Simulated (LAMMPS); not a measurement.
System: a melt made from Mg2Si (antifluorite), 768 atoms, at 1690 K and 0 GPa, brought to that temperature within a few picoseconds.

All values are model results, not measurements: classical MD, pair style meam, file AlSiMgCuFe.meam (LAMMPS).

```tsv
frequency (THz)	spectral density (1/THz), total	spectral density (1/THz), Mg	spectral density (1/THz), Si
0.1325	0.1263	0.0837	0.0426
0.6615	0.1257	0.0848	0.0409
1.191	0.1230	0.0827	0.0403
1.720	0.1219	0.0832	0.0387
2.249	0.1135	0.0783	0.0352
2.778	0.1053	0.0732	0.0322
3.308	0.1025	0.0728	0.0297
3.837	0.0983	0.0705	0.0279
4.365	0.0958	0.0695	0.0264
4.894	0.0908	0.0661	0.0247
5.424	0.0885	0.0641	0.0244
5.953	0.0834	0.0600	0.0233
6.482	0.0792	0.0556	0.0235
7.011	0.0743	0.0505	0.0238
7.540	0.0667	0.0437	0.0229
8.070	0.0611	0.0386	0.0225
8.599	0.0546	0.0332	0.0214
9.128	0.0476	0.0278	0.0199
9.657	0.0407	0.0225	0.0182
10.19	0.0348	0.0183	0.0165
10.72	0.0291	0.0151	0.0140
11.24	0.0247	0.0122	0.0125
11.77	0.0203	0.0098	0.0106
12.30	0.0165	0.0077	0.0088
12.83	0.0138	0.0062	0.0076
13.36	0.0114	0.0050	0.0064
13.89	0.0093	0.0041	0.0051
14.42	0.0078	0.0034	0.0044
14.95	0.0066	0.0028	0.0037
15.48	0.0056	0.0024	0.0032
16.01	0.0047	0.0020	0.0027
16.54	0.0041	0.0017	0.0024
17.07	0.0035	0.0014	0.0020
17.59	0.0029	0.0012	0.0017
18.12	0.0026	0.0011	0.0015
18.65	0.0023	0.0009	0.0014
19.18	0.0021	0.0008	0.0012
19.71	0.0018	0.0007	0.0011
20.24	0.0016	0.0006	0.0010
20.77	0.0014	0.0006	0.0009
21.30	0.0013	0.0005	0.0008
21.83	0.0012	0.0005	0.0007
22.36	0.0011	0.0004	0.0006
22.89	0.0010	0.0004	0.0006
23.42	0.0009	0.0003	0.0005
23.94	0.0008	0.0003	0.0005
24.47	0.0007	0.0003	0.0004
25.00	0.0006	0.0003	0.0004
25.53	0.0006	0.0002	0.0004
26.06	0.0005	0.0002	0.0003
```

Read from the full data:
- state found: liquid
- mean frequency of the velocity spectrum: 5.3 THz

Caution: the enthalpy drifted somewhat during the constant-pressure run before the spectrum was taken. Caution: with MEAM AlSiMgCuFe.meam the 0 K volume of this crystal is 9 % off the measured one.
